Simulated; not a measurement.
KZnF$_{3}$ (Pm-3m), PBEsol, rigid bands: band gap 3.71 eV, N_c = 7.87e18 cm⁻³ and N_v = 5.78e20 cm⁻³ at 300 K, conductivity masses of 0.447 mₑ (electrons) and 1.27 mₑ (holes). Take k_BT = 0.02585 eV.

**Question.** What thermal injection velocity √(2k_BT/πm) limits a ballistic channel?

**Answer.** 8.05e6 cm/s for electrons and 4.77e6 cm/s for holes, a ratio of √(m_h/m_e) = 1.69, for dilute carriers.

**Question.** Find the intrinsic carrier density and the intrinsic Fermi level.

**Answer.** n_i = √(N_c N_v) exp(−E_g/2k_BT) = 6.74e19 × exp(−71.75) = 4.7e-12 cm⁻³. The level lies (k_BT/2) ln(N_v/N_c) = 56 meV from mid-gap (positive towards the conduction band). Each 0.1 eV added to the gap lowers n_i by a factor of 6.9.

**Question.** A film of it is 3 nm thick. Estimate the confinement energies in an infinite well.

**Answer.** ħ²π²/(2m t²) = 0.376 eV·nm²/(m/mₑ × t²) gives 93.5 meV for electrons and 32.9 meV for holes, so the gap would widen to about 3.84 eV. Finite barriers and nonparabolic bands lower this, and with several valleys or bands the heaviest mass along the normal sets the lowest level, not this average.

Rigid, parabolic bands with the computed gap, which PBEsol makes much too small in ionic fluorides, so the real n_i is far lower; masses take one relaxation time for all states. Spin-orbit coupling is left out; where it splits the top of the valence band, N_v and the p-type Seebeck coefficient come out somewhat high without it.

Formula and space group known from diffraction (Crystallography Open Database), not checked to be the room-temperature form: KZnF3 (Pm-3m).
